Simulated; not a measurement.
**Worked example: self-consistent single point of a (111) slab of AlN (cut from a parent of space group no. 216; 16 atoms in the cell)**

Method: PBE, PAW files (plane waves).

Input as run:

Input:
```yaml
crystal:
  lattice:
    - [6.102526, 0.000000, 0.000000]
    - [3.051263, 5.284942, 0.000000]
    - [0.000000, 0.000000, 20.413200]
  atoms:
    - { symbol: Al, position_ang: [4.531617, 0.466549, 7.999994] }
    - { symbol: Al, position_ang: [3.005985, 3.109020, 7.999994] }
    - { symbol: Al, position_ang: [6.057248, 3.109020, 7.999994] }
    - { symbol: Al, position_ang: [1.480354, 0.466549, 7.999994] }
    - { symbol: Al, position_ang: [4.531620, 3.989846, 10.521800] }
    - { symbol: Al, position_ang: [6.057251, 1.347375, 10.521800] }
    - { symbol: Al, position_ang: [3.005988, 1.347375, 10.521800] }
    - { symbol: Al, position_ang: [7.582883, 3.989846, 10.521800] }
    - { symbol: N, position_ang: [4.531617, 0.466549, 9.891400] }
    - { symbol: N, position_ang: [3.005985, 3.109020, 9.891400] }
    - { symbol: N, position_ang: [6.057248, 3.109020, 9.891400] }
    - { symbol: N, position_ang: [1.480354, 0.466549, 9.891400] }
    - { symbol: N, position_ang: [4.531620, 3.989846, 12.413206] }
    - { symbol: N, position_ang: [6.057251, 1.347375, 12.413206] }
    - { symbol: N, position_ang: [3.005988, 1.347375, 12.413206] }
    - { symbol: N, position_ang: [7.582883, 3.989846, 12.413206] }
basis:
  ecutwfc: 30.9 Ry
kpoints:
  mp_grid: { grid: [4, 4, 1] }
hamiltonian:
  xc: pbe
  pseudopotentials: { paw: { folder: ./paw }, kind: paw }
efield:
  axis: 3
  dipole_correction: true
scf:
  occupations: { method: cold, width: 0.0073 Ry }
output:
  forces: true
  eigenvalues: true
```

Log, with long lists cut:

```
WARN the atoms were moved onto the symmetric positions of the space group found under crystal.symmetry.tolerance 1.0e-5 (fractional …
WARN dft: RAYON_NUM_THREADS=1 ignored (pool sized by the plan → 1); use --threads N
Pseudopotentials: kind: paw
Pseudopotential: Al, paw, valence charge 3
Pseudopotential: N, paw, valence charge 5
Crystal: 16 atoms, lattice volume = 658.356 Å³
Basis set: ecut = 420.4159175005146 eV, 12843 PW (Γ), exchange–correlation on 90×90×288 points (8 copies of the dense FFT grid, shifted against one another)
Bands: 48, of which v1, the nominal top of the filled ones, is band 32 counted from 1 (31 counted from 0)
Symmetry: 24 space group operations
Space group: P3m1 (ITA 156), of the structure as read, at distance tolerance 8.7e-5 Å
k-points: 4 of 16 (time reversal used)
Initial density: superposition of atomic densities (neutral atoms: chi_scale 0, normalization atom)
Initial wavefunctions: pseudopotential atomic-orbital guess
Eigensolver: davidson
Functional: x = pbe(κ = 0.804, μ = 0.2195149727645171), c = pbe(β = 0.06672455060314922)
SCF iter   1: F=—  HF=-7379.454893 eV  |F-HF|=—  |Δ(HF+E_count)|=         —  Δρ=8.17e-2  dr2=1.45e2  ethr=3.10e-3  p=-0.000 e·Å  D=-2.19e-7 V/Å  ΔV_dip=0.00 eV  dr2_dipole=3.92e1  V_vac-E_F(+/−)=8.18/8.18 eV  ⟨swp⟩=9.0  Hψ=1007  notcnv=0  defer=15
all-band conjugate gradients solve this SCF's bands
efield: sawtooth ramp at fractional position 0.9500 (placed from the atoms, in the widest stretch of the axis that holds none …
preconditioner: auto → LDOS
SCF iter   2: F=—  HF=-7364.657432 eV  |F-HF|=—  |Δ(HF+E_count)|=    1.48e1  S|Δr|=    0.00e0  Δρ=3.22e-2  dr2=2.07e1  ethr=3.10e-3  p=-0.661 e·Å  D=-1.82e-1 V/Å  ΔV_dip=3.71 eV  dr2_dipole=5.02e0  V_vac-E_F(+/−)=8.85/5.14 eV  ⟨swp⟩=3.8  Hψ=560  [...]
SCF iter   3: F=—  HF=-7363.837863 eV  |F-HF|=—  |Δ(HF+E_count)|=   8.20e-1  S|Δr|=    0.00e0  Δρ=2.30e-2  dr2=2.11e1  ethr=3.10e-3  p=-1.212 e·Å  D=-3.33e-1 V/Å  ΔV_dip=6.80 eV  dr2_dipole=7.21e0  V_vac-E_F(+/−)=9.25/2.45 eV  ⟨swp⟩=4.5  Hψ=472  [...]
SCF iter   4: F=—  HF=-7361.855642 eV  |F-HF|=—  |Δ(HF+E_count)|=    1.98e0  S|Δr|=    0.00e0  Δρ=3.49e-3  dr2=1.13e-1  ethr=3.10e-3  p=-0.899 e·Å  D=-2.47e-1 V/Å  ΔV_dip=5.04 eV  dr2_dipole=1.40e-3  V_vac-E_F(+/−)=9.08/4.04 eV  ⟨swp⟩=3.5  Hψ=410  [...]
SCF iter   5: F=—  HF=-7361.859839 eV  |F-HF|=—  |Δ(HF+E_count)|=   4.20e-3  S|Δr|=    0.00e0  Δρ=1.40e-3  dr2=2.22e-2  ethr=1.76e-4  p=-0.919 e·Å  D=-2.53e-1 V/Å  ΔV_dip=5.16 eV  dr2_dipole=3.41e-3  V_vac-E_F(+/−)=9.15/4.00 eV  ⟨swp⟩=2.0  Hψ=346  [...]
SCF iter   6: F=—  HF=-7361.860443 eV  |F-HF|=—  |Δ(HF+E_count)|=   6.04e-4  S|Δr|=    0.00e0  Δρ=3.87e-4  dr2=2.51e-3  ethr=3.46e-5  p=-0.914 e·Å  D=-2.51e-1 V/Å  ΔV_dip=5.13 eV  dr2_dipole=8.21e-4  V_vac-E_F(+/−)=9.18/4.05 eV  ⟨swp⟩=2.2  Hψ=282  [...]
SCF iter   7: F=—  HF=-7361.860955 eV  |F-HF|=—  |Δ(HF+E_count)|=   5.12e-4  S|Δr|=    0.00e0  Δρ=1.29e-4  dr2=3.18e-4  ethr=3.92e-6  p=-0.908 e·Å  D=-2.50e-1 V/Å  ΔV_dip=5.09 eV  dr2_dipole=1.82e-5  V_vac-E_F(+/−)=9.18/4.09 eV  ⟨swp⟩=2.2  Hψ=270  [...]
SCF iter   8: F=—  HF=-7361.860987 eV  |F-HF|=—  |Δ(HF+E_count)|=   3.14e-5  S|Δr|=    0.00e0  Δρ=7.43e-5  dr2=6.66e-5  ethr=4.96e-7  p=-0.907 e·Å  D=-2.49e-1 V/Å  ΔV_dip=5.09 eV  dr2_dipole=6.09e-6  V_vac-E_F(+/−)=9.18/4.09 eV  ⟨swp⟩=2.8  Hψ=302  [...]
SCF iter   9: F=—  HF=-7361.861416 eV  |F-HF|=—  |Δ(HF+E_count)|=   4.29e-4  S|Δr|=    0.00e0  Δρ=2.14e-5  dr2=7.85e-6  ethr=1.04e-7  p=-0.907 e·Å  D=-2.49e-1 V/Å  ΔV_dip=5.09 eV  dr2_dipole=2.07e-6  V_vac-E_F(+/−)=9.18/4.09 eV  ⟨swp⟩=2.5  Hψ=278  [...]
SCF iter  10: F=—  HF=-7361.861424 eV  |F-HF|=—  |Δ(HF+E_count)|=   7.84e-6  S|Δr|=    0.00e0  Δρ=6.39e-6  dr2=6.35e-7  ethr=1.23e-8  p=-0.907 e·Å  D=-2.49e-1 V/Å  ΔV_dip=5.09 eV  dr2_dipole=1.30e-7  V_vac-E_F(+/−)=9.18/4.09 eV  ⟨swp⟩=2.8  Hψ=279  [...]
SCF iter  11: F=-7361.861425 eV  HF=-7361.861425 eV  |F-HF|=9.51e-9  |Δ(HF+E_count)|=   1.21e-6  S|Δr|=    0.00e0  Δρ=1.72e-6  dr2=3.16e-8  ethr=1.56e-10  p=-0.907 e·Å  D=-2.49e-1 V/Å  ΔV_dip=5.09 eV  dr2_dipole=2.09e-9  V_vac-E_F(+/−)=9.18/4.09 eV  [...]
SCF 1 converged in 11 iterations: F = -7361.861425 eV  dr2 = 3.16e-8
SCF converged after 11 iterations
Stability not checked (fill_not_monotonic)
Free energy (F): -7361.861425 eV
Harris-Foulkes:  -7361.861425 eV  (|F-HF|=9.51e-9)
Internal energy: -7361.841068 eV  (E = F + TS)
E sigma→0 (E₀):  -7361.854640 eV
Entropy (-TS):   -0.020357 eV (-1.272 meV/atom)
Fermi energy:    -2.732179 eV
Dipole field:    D = -0.249233 V/Å  (p = -0.906786 e·Å, saw-weighted, corrected)
Work function:   Φ+ = 9.1785 eV   Φ− = 4.0909 eV
Levels:          The Fermi level and band energies are counted from a zero that moves with the ramp; work functions are not
--- Per-component energies (eV) ---
  E_band       = -529.162228
  E_kinetic    = 1171.956871
  E_local      = -22276.191490  (includes V_loc(G=0)·N_el)
  E_nonlocal   = 369.628039
  E_hartree    = 10599.229344
  E_xc         = -760.932045
  E_vxc        = -813.263200  (∫ρ·V_xc dr)
  E_paw        = -4774.449259  (= ΣΔE_a)
  E_vpaw       = -183.745433  (= ΣTr[D̂ρ^β])
  E_aug_tail   = 0.006348  (compensation charges beyond the density's cutoff)
  E_efield     = 0.113000  (sawtooth field / dipole correction)
  E_vefield    = 3.997206  (∫n·V_field dr)
  E_ewald      = 8308.798124
  E_smearing   = -0.020357  (= −TS)
  E_closure    = 0.000000  (closes the sum)
  Σ components = -7361.861425   (vs F -7361.861425, Δ=0.00e0)
--- Forces (eV/Å), atoms counted from 1 ---
  atom   1  Al     0.00000000    -0.00000000     0.08924098
  atom   2  Al     0.00000000    -0.00000000     0.08924098
  atom   3  Al     0.00000000    -0.00000000     0.08924098
  atom   4  Al     0.00000000    -0.00000000     0.08924098
  atom   5  Al     0.00000000    -0.00000000     0.67087312
  atom   6  Al     0.00000000    -0.00000000     0.67087312
  atom   7  Al     0.00000000    -0.00000000     0.67087312
  atom   8  Al     0.00000000    -0.00000000     0.67087312
  atom   9  N     -0.00000000     0.00000000    -1.13432761
  atom  10  N     -0.00000000     0.00000000    -1.13432761
  atom  11  N     -0.00000000     0.00000000    -1.13432761
  atom  12  N     -0.00000000     0.00000000    -1.13432761
  atom  13  N      0.00000000    -0.00000000     0.37424169
  atom  14  N      0.00000000    -0.00000000     0.37424169
  atom  15  N      0.00000000    -0.00000000     0.37424169
  atom  16  N      0.00000000    -0.00000000     0.37424169
  max |Σ_I F_I| component: 1.13e-4 eV/Å
--- Band table (eV) ---
  k-point 0: bands = ["-18.6115", "-17.0285", "-17.0285", "-17.0285", "-15.4487", "-14.6318", "-14.6318", "-14.6318", "-10.0634", "-9.3514", "-9.3514", "-9.3514", "-7.1857", "-7.1857", "-7.1857", "-6.6787", "-5.5078", "-5.5078", "-5.5078", [...]
  k-point 1: bands = ["-18.4284", "-17.3299", "-17.0452", "-17.0452", "-15.3358", "-14.7531", "-14.6286", "-14.6286", "-9.7923", "-9.0549", "-9.0549", "-8.8450", "-7.7469", "-7.2413", "-7.2413", "-6.5504", "-6.1624", "-6.1624", "-5.3844", "-5.3702", [...]
  k-point 2: bands = ["-17.9339", "-17.9339", "-17.0617", "-17.0617", "-15.0508", "-15.0508", "-14.6257", "-14.6257", "-9.0433", "-9.0433", "-8.6164", "-8.6164", "-7.2946", "-7.2946", "-7.2619", "-7.2619", "-6.8777", "-6.8777", "-5.7065", "-5.7065", [...]
  k-point 3: bands = ["-18.0885", "-17.5280", "-17.5280", "-16.8446", "-15.1361", "-14.8404", "-14.8404", "-14.5368", "-9.2772", "-8.6690", "-8.5373", "-8.5373", "-7.8053", "-7.8053", "-7.4717", "-6.8507", "-6.8281", "-5.7859", "-5.7730", "-5.7730", [...]
```

The run converged in 11 iterations.

The starting cell comes from a database of computed structures (which also holds hypothetical and non-ambient phases and stackings), without a prior relaxation at this level. The slab is cut from that crystal, and its faces are unrelaxed. It is polar, with Al on the lower face and N on the upper one, and the cut is an unfavourable one: it breaks three of the four bonds of each outermost atom, where a cut between the other planes would break only one. The work functions and forces belong to this termination. Its lattice was rescaled in the plane by a random factor within 2.5 % of one. Spin polarisation is off, though cut faces can carry moments; the slab shows no gap. Forces in this geometry exceed 1 eV/Å.
